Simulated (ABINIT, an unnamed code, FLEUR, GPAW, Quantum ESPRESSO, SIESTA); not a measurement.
**Code comparison for BeO (P6_3mc, 8 atoms in the cell)**

Self-consistent single point.

```
CELL_PARAMETERS angstrom
      2.68308     0.00000     0.00000
     -1.34154     2.32362     0.00000
      0.00000     0.00000     8.78372
ATOMIC_POSITIONS crystal
  Be 0.00000 0.00000 0.00000
  Be 0.00000 0.00000 0.50000
  Be 0.66667 0.33333 0.75018
  Be 0.33333 0.66667 0.25018
  O  0.00000 0.00000 0.81216
  O  0.00000 0.00000 0.31216
  O  0.66667 0.33333 0.56329
  O  0.33333 0.66667 0.06329
```

Shared settings, as the unnamed code writes them: kpoints.mp_grid.grid = 8 8 2; scf.occupations.method = gaussian; scf.occupations.width = 0.2 eV. Potentials and cutoffs stand in the table.

| code | model | pressure (GPa) | largest force (eV/Å) | gap on the mesh (eV) | cutoff |
|---|---|---|---|---|---|
| Quantum ESPRESSO | PBE, PseudoDojo standard norm-conserving (PBE) pseudopotentials | 4.77 | 0.227 | 7.708 | 90 Ry |
| GPAW | PBE, GPAW PAW datasets PBE (gpaw-data 1.0.1) | – | 0.229 | 7.641 | 900 eV |
| unnamed code | PBE, default PAW files | 4.20 | 0.228 | 7.649 | 420 eV |
| FLEUR | PBE, all-electron FLAPW (FLEUR), scalar-relativistic valence | – | 0.236 | 7.706 | Kmax 4.3 1/bohr |
| SIESTA | GGA PBE, numerical atomic orbitals TZP, PseudoDojo PBE standard norm-conserving potentials (rewritten from UPF to PSML) | 5.05 | 0.262 | 7.646 | grid 350 Ry |
| ABINIT | PBE, norm-conserving pseudopotentials (PseudoDojo nc-sr-05 PBE standard) | 4.77 | 0.232 | 7.708 | 88 Ry |

Size of the force on each atom (eV/Å): Sizes of forces hide their directions.

```json
[
 {"code": "Quantum ESPRESSO", "Be1": "0.149", "Be2": "0.149", "Be3": "0.048", "Be4": "0.048", "O5": "0.126", "O6": "0.126", "O7": "0.227", "O8": "0.227"},
 {"code": "GPAW", "Be1": "0.143", "Be2": "0.143", "Be3": "0.045", "Be4": "0.045", "O5": "0.131", "O6": "0.131", "O7": "0.229", "O8": "0.229"},
 {"code": "unnamed code", "Be1": "0.150", "Be2": "0.150", "Be3": "0.047", "Be4": "0.047", "O5": "0.125", "O6": "0.125", "O7": "0.228", "O8": "0.228"},
 {"code": "FLEUR", "Be1": "0.154", "Be2": "0.154", "Be3": "0.047", "Be4": "0.047", "O5": "0.128", "O6": "0.128", "O7": "0.236", "O8": "0.236"},
 {"code": "SIESTA", "Be1": "0.123", "Be2": "0.123", "Be3": "0.091", "Be4": "0.091", "O5": "0.213", "O6": "0.213", "O7": "0.262", "O8": "0.262"},
 {"code": "ABINIT", "Be1": "0.154", "Be2": "0.154", "Be3": "0.044", "Be4": "0.044", "O5": "0.122", "O6": "0.122", "O7": "0.232", "O8": "0.232"}
]
```

A dash marks a value that a program does not give, or that is left out as unsure.

Gaps are read on the mesh.

The spread over the programs that give each value: pressure within 0.85 GPa; largest force within 0.035 eV/Å; gap on the mesh within 0.067 eV.

SIESTA uses small atom-centred bases, whose incompleteness enters pressures, forces and empty levels differently from a plane-wave cutoff. FLEUR treats all electrons, but the usual bases taken here (sphere radii, linearisation, local orbitals, empty states) were not tested for convergence, so the values are no reference for the others. The unnamed code's pressure is given at a fixed set of plane waves, as the other plane-wave codes print theirs; with its correction for the finite basis it is 5.10 GPa (the shift of 0.89 GPa shows how far the cutoff is from converged). The pressure of GPAW is left out: its cutoff lies under the one at which its stress was checked. In the force vectors, SIESTA (by 0.087) lies more than 0.08 eV/Å from the median of the plane-wave programs.

On the base mesh (7 7 2) the same programs gave: the unnamed code pressure 4.19 GPa, gap on the mesh 7.649 eV; Quantum ESPRESSO pressure 4.77 GPa, gap on the mesh 7.708 eV; ABINIT pressure 4.77 GPa, gap on the mesh 7.708 eV; FLEUR gap on the mesh 7.705 eV; SIESTA pressure 5.07 GPa, gap on the mesh 7.646 eV.

The starting cell was generated: these elements placed on a structure prototype, without a prior relaxation; it need not be a known phase or ordering of this composition. Its lattice was rescaled by a random factor within 2.5 % of one.

Left out of this page: CP2K (unsound by tests on forces, stress, charge or solver warnings).

Keys are those of the unnamed code.
